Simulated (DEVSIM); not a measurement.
System: illuminated In0.49Ga0.51P p-on-n cell, one wavelength, at 300 K.

Layer 1 from the left is In0.49Ga0.51P, thickness (μm) 0.160, Na (cm⁻³) 1.4e18, τn (s) 1.1e-10, τp (s) 6.5e-10, absorption coefficient (cm⁻¹) 99000. Layer 2 from the left is In0.49Ga0.51P, thickness (μm) 4.70, Nd (cm⁻³) 2.2e15, τn (s) 9.3e-10, τp (s) 9.3e-10, absorption coefficient (cm⁻¹) 99000.

Left contact: ohmic, minority electron recombination velocity 6000 cm/s. Right contact: ohmic, minority hole recombination velocity 300 cm/s. Voltage is applied to the left contact. Recombination: SRH at mid-gap, radiative, Auger. Light enters at the left, 1.1e17 photons cm⁻² s⁻¹, one pass, no reflection. Mobility is μmin + (μ − μmin)/(1 + (N/Nref)^α).

The device is made up for the run: typed textbook-type constants, with dimensions and the other settings drawn at random. Values at 300 K.

In0.49Ga0.51P: gap (eV) 1.89, affinity (eV) 4, permittivity 11.8, Nc (cm⁻³) 9e17, Nv (cm⁻³) 1.3e19, μn (cm²/Vs) 1500, μp (cm²/Vs) 80, μn,min 400, μp,min 15, Nref,n 2e16, Nref,p 1.5e17, αn 0.7, αp 0.8, B (cm³/s) 1e-10, Cn (cm⁶/s) 3e-30, Cp (cm⁶/s) 3e-30.

Model (solved in DEVSIM): 1D drift-diffusion, Boltzmann statistics, complete ionisation; no tunnelling, impact ionisation, image-force lowering or self-heating.

Problem. What does the simulation give for the short-circuit current, the share of generated pairs collected at short circuit?

Solution. short-circuit current 16.5 mA/cm²; share of generated pairs collected at short circuit 0.936.
